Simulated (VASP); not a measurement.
## NbN: stress against strain

NbN (rock salt, Fm-3m, 10.783 Å³/atom and stress up to 0.13 GPa in the relaxed cell, cube axes along x, y and z) under an equal strain ε along x and y, with z held. PBE in VASP (plane waves, PAW), 600 eV, 18×18×18 Γ-centred mesh, Methfessel-Paxton smearing 0.10 eV; ions are relaxed, or left where forces stay under 0.02 eV/Å, within the symmetry of each cell. Stress is positive for a compressed cell.

Here s stands for strain and y for stress xx.

| strain (%) | stress xx (GPa) |
|---|---|
| -1.50 | 12.83 |
| -1.00 | 8.19 |
| -0.50 | 3.89 |
| 0.00 | -0.13 |
| 0.50 | -3.87 |
| 1.00 | -7.38 |
| 1.50 | -10.69 |
| 3.00 | ? |

The 7 complete rows are fitted with a straight line, y against s. Means: s 0, y 0.406. About the means, the sum of products is -54.730 and the sum of squares of s is 7.0000; the slope is their ratio. Least squares gives y = 0.406 - 7.8186·s. Residuals (row less fit): 0.696, -0.035, -0.425, -0.536, -0.367, 0.033, 0.632; standard error 0.546 (degrees of freedom: 5). The slope gives the elastic constants C11 + C12 = about 780 GPa.

Estimate the missing y (s = 3.00); what did the run itself give?

y = 0.406 - 7.8186 × 3.0 = -23.050 GPa. The calculation gives -19.52 GPa, 3.530 GPa above the prediction (10.9 % of the range of y in the table). The row lies outside the fitted rows, so this is an extrapolation. From the scatter of the fitted rows alone, a prediction at this place has a standard error of 0.850 GPa, so the miss is 4.2 times that.

A polynomial of degree 2 through the 12 other runs of the series gives -19.05 there, so most of the miss is curvature that the fit leaves out. In a metal these values are sensitive to mesh and smearing; energies are taken to zero smearing, stresses follow the free energy. The runs aren't spin-polarised. NbN is here the cubic δ form, which competes with hexagonal ones. For NbN: vASP warned that the highest band is occupied, so more bands are needed. Rows are the converged runs of the series near zero and its far end, less any whose ions stayed unrelaxed beside relaxed ones; series whose fitted rows scatter by over a few per cent of the range, as at a crossing or softening among them, aren't shown in this form. Most that stay on the fit to the last digits aren't either.
